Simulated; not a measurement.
A geometry from early in the relaxation of Au on the 1x1 (110) surface of 3C silicon carbide (cut with top plane C + Si), one in a 2x2 cell, started at the site 'bridge C-Si (span 3.9 Å)'.

Host crystal: 3C silicon carbide, with a band gap (PBE, scalar-relativistic without spin-orbit coupling).

```yaml
crystal:
  lattice:
    - [6.19426, 0.00000, 0.00000]
    - [0.00000, 8.76000, 0.00000]
    - [0.00000, 0.00000, 27.00000]
  atoms:
    - { symbol: C, position: [0.00000, 0.36841, 0.35704] }
    - { symbol: C, position: [0.00000, 0.86841, 0.35704] }
    - { symbol: C, position: [0.50000, 0.36841, 0.35704] }
    - { symbol: C, position: [0.50000, 0.86841, 0.35704] }
    - { symbol: Si, position: [0.25000, 0.27125, 0.36602] }
    - { symbol: Si, position: [0.25000, 0.77125, 0.36602] }
    - { symbol: Si, position: [0.75000, 0.27125, 0.36602] }
    - { symbol: Si, position: [0.75000, 0.77125, 0.36602] }
    - { symbol: C, position: [0.25000, 0.11854, 0.41341] }
    - { symbol: C, position: [0.25000, 0.61854, 0.41341] }
    - { symbol: C, position: [0.75000, 0.11854, 0.41341] }
    - { symbol: C, position: [0.75000, 0.61854, 0.41341] }
    - { symbol: Si, position: [0.00000, 0.99658, 0.41191] }
    - { symbol: Si, position: [0.00000, 0.49658, 0.41191] }
    - { symbol: Si, position: [0.50000, 0.99658, 0.41191] }
    - { symbol: Si, position: [0.50000, 0.49658, 0.41191] }
    - { symbol: C, position: [0.00000, 0.37268, 0.47117] }
    - { symbol: C, position: [0.00000, 0.87268, 0.47117] }
    - { symbol: C, position: [0.50000, 0.37268, 0.47117] }
    - { symbol: C, position: [0.50000, 0.87268, 0.47117] }
    - { symbol: Si, position: [0.25000, 0.24764, 0.47189] }
    - { symbol: Si, position: [0.25000, 0.74764, 0.47189] }
    - { symbol: Si, position: [0.75000, 0.24764, 0.47189] }
    - { symbol: Si, position: [0.75000, 0.74764, 0.47189] }
    - { symbol: C, position: [0.25000, 0.12267, 0.52883] }
    - { symbol: C, position: [0.25000, 0.62267, 0.52883] }
    - { symbol: C, position: [0.75000, 0.12267, 0.52883] }
    - { symbol: C, position: [0.75000, 0.62267, 0.52883] }
    - { symbol: Si, position: [0.00000, 0.99762, 0.52811] }
    - { symbol: Si, position: [0.00000, 0.49762, 0.52811] }
    - { symbol: Si, position: [0.50000, 0.99762, 0.52811] }
    - { symbol: Si, position: [0.50000, 0.49762, 0.52811] }
    - { symbol: C, position: [0.00000, 0.36850, 0.58659] }
    - { symbol: C, position: [0.00000, 0.86850, 0.58659] }
    - { symbol: C, position: [0.50000, 0.36850, 0.58659] }
    - { symbol: C, position: [0.50000, 0.86850, 0.58659] }
    - { symbol: Si, position: [0.25000, 0.24654, 0.58809] }
    - { symbol: Si, position: [0.25000, 0.74654, 0.58809] }
    - { symbol: Si, position: [0.75000, 0.24654, 0.58809] }
    - { symbol: Si, position: [0.75000, 0.74654, 0.58809] }
    - { symbol: C, position: [0.25000, 0.11836, 0.64296] }
    - { symbol: C, position: [0.25000, 0.61836, 0.64296] }
    - { symbol: C, position: [0.75000, 0.11836, 0.64296] }
    - { symbol: C, position: [0.75000, 0.61836, 0.64296] }
    - { symbol: Si, position: [0.00000, 0.02120, 0.63398] }
    - { symbol: Si, position: [0.00000, 0.52120, 0.63398] }
    - { symbol: Si, position: [0.50000, 0.02120, 0.63398] }
    - { symbol: Si, position: [0.50000, 0.52120, 0.63398] }
    - { symbol: Au, position: [0.12500, 0.31978, 0.69481] }
```

Slab: 49 atoms, 7.7 Å thick at the start under the adsorbate (thin: gaps and levels are the slab's own); k 3x3x1, smearing 0.01 eV, dipole-corrected; one frame; no symmetry held; spin-polarised, no spin-orbit, no U, no dispersion correction.

Problem. Which of the free atoms feel forces over three tenths of the largest in PBE, and what are they? Held atoms (counted from 1): 1, 2, 3, 4, 5, 6, 7, 8, 9, 10, 11, 12, 13, 14, 15, 16, 17, 18, 19, 20, 21, 22, 23, 24.

Solution. 

```json
[
 {"atom": "Si46", "Fx (eV/Å)": "0.02", "Fy": "-1.21", "Fz": "1.65"},
 {"atom": "Si37", "Fx (eV/Å)": "-0.03", "Fy": "0.73", "Fz": "-1.28"},
 {"atom": "Si45", "Fx (eV/Å)": "-1.01", "Fy": "-0.68", "Fz": "-0.24"},
 {"atom": "C41", "Fx (eV/Å)": "-0.32", "Fy": "0.50", "Fz": "1.07"},
 {"atom": "Si47", "Fx (eV/Å)": "0.98", "Fy": "-0.43", "Fz": "0.01"},
 {"atom": "C42", "Fx (eV/Å)": "0.51", "Fy": "0.66", "Fz": "-0.47"},
 {"atom": "C33", "Fx (eV/Å)": "-0.07", "Fy": "0.04", "Fz": "-0.92"},
 {"atom": "C36", "Fx (eV/Å)": "-0.30", "Fy": "0.51", "Fz": "-0.02"},
 {"atom": "C44", "Fx (eV/Å)": "-0.31", "Fy": "0.29", "Fz": "-0.29"},
 {"atom": "Au49", "Fx (eV/Å)": "0.27", "Fy": "-0.35", "Fz": "-0.28"}
]
```
